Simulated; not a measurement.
Start from YN in the rock salt structure (space group Fm-3m, No. 225).

```yaml
crystal:
  lattice:
    - [0.00000, 2.40990, 2.40990]
    - [2.40990, 0.00000, 2.40990]
    - [2.40990, 2.40990, 0.00000]
  atoms:
    - { symbol: Y, position: [0.00000, 0.00000, 0.00000] }
    - { symbol: N, position: [0.50000, 0.50000, 0.50000] }
```

Cartesian axes are those of the cell as printed.

Method: LDA (PAW, without spin-orbit coupling).

For the base:

```
Item                             Value
-----------------------------  -------
Shortest interatomic distance  2.410 Å
Pressure                       0.0 GPa
Band gap                          zero
```

Now apply this change: the cell is compressed by 2.00 % along z with no lateral relaxation; the atoms relax in the strained cell.

Q: Predict the new energy relative to the base.

A: The energy grows by 7.1 meV/atom.

Q: Predict the new pressure.

A: The pressure (mean of the normal stresses, compression positive) goes from zero to 4.0 GPa.

Q: Predict the new band gap.

A: The band gap stays zero.

The mesh was chosen for an insulator and is coarse for the gapless case. Whether these cells are dynamically stable was not tested. The final runs are not spin-polarised. Gaps under 0.05 eV, about the width of the smearing, are given as zero. A zero or small gap of YN can be the functional's error rather than a property of the material.
